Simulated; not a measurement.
Ag2S: Ag interstitial (started 2.42 Å from the nearest host atom)

Start from a 12-atom supercell of Ag2S in the anti-fluorite structure (space group Fm-3m, No. 225; a = 6.1913 Å) at its relaxed geometry. This ordered cubic cell is a model: at room temperature Ag2S is monoclinic (acanthite).

Modification: a neutral Ag interstitial (started 2.42 Å from the nearest host atom), atoms relaxed at fixed cell, starting from a slightly rattled geometry.

Method: r2SCAN, PAW, cutoff 500 eV, no SOC, not spin-polarised (though the cell with the interstitial has an odd number of electrons). Settings: 4×4×4 k-points, 0.05 eV Fermi–Dirac smearing.

```csv
quantity,base,changed,shift
pressure,0.0 GPa,5.0 GPa,+5.0 GPa
largest displacement of a host atom from its site in the perfect cell,–,0.18 Å,–
final site of the added atom,–,8 Ag at 2.78 Å and 6 S at 2.85–3.34 Å,–
```

Final structure:

```
Ag9S4
1.0
   -6.19128     0.00000     0.00000
    0.00000     0.00000     6.19128
    0.00000     6.19128     0.00000
S Ag
4 9
Direct
  0.99955   0.99826   0.01524
  0.49519   0.99865   0.49241
  0.50176   0.49861   0.97175
  0.99828   0.49849   0.49149
  0.72848   0.26521   0.23829
  0.24788   0.24926   0.75496
  0.26823   0.72850   0.23648
  0.74786   0.75312   0.75379
  0.24486   0.74740   0.75758
  0.73060   0.73088   0.23740
  0.75128   0.24658   0.75475
  0.26582   0.26787   0.23329
  0.00103   0.99855   0.47507
```

Cost of the whole job for the changed cell (relaxation, final SCF and bands): about 14 core-minutes (a rough figure).

The supercell is small and neutral, with no finite-size correction: defects see their images.
